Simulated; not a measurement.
# Response to strain in hypothetical CsCl type InP

Base system: InP in the CsCl type structure (space group Pm-3m, No. 221; a = 3.449 Å; a hypothetical phase, not in the database extracts checked; relaxed with 0.1 eV smearing). Axes: x, y, z lie along the cube axes.

Strains are applied to the cell and any free atomic positions relax; under biaxial strain the out-of-plane vector relaxes too; under stress the whole cell relaxes.

The values are results of PBE/PAW, no spin-orbit coupling, not measurements.

Notes on the quantities. energy relative to the base: free energy F.

```csv
change,space group,energy relative to the base,volume per atom
base,Pm-3m (No. 221),0 meV/atom,20.52 Å³
"biaxial strain +1.61 %, plane normal [001], relaxed out of plane",P4/mmm (No. 123),+0.2 meV/atom,20.53 Å³
"biaxial strain +1.64 %, plane normal [111], relaxed out of plane",R-3m (No. 166),+1.7 meV/atom,20.73 Å³
uniaxial strain ε_yy = +2.37 %,P4/mmm (No. 123),+2.3 meV/atom,21.01 Å³
uniaxial strain ε_zz = −2.58 %,P4/mmm (No. 123),+3.1 meV/atom,19.99 Å³
"uniaxial stress, 0.5 GPa tension along z",P4/mmm (No. 123),+0.7 meV/atom,20.59 Å³
"uniaxial stress, 2 GPa compression along z",P4/mmm (No. 123),+1.5 meV/atom,20.49 Å³
```

Under 2 GPa compression the cell shortens from 3.449 to 3.033 Å along z and widens to 3.676 Å along x and y. This is a large tetragonal distortion, so that row is no small elastic response of the cubic structure. Stability under load was not tested beyond the relaxation. All final runs are without spin polarisation.
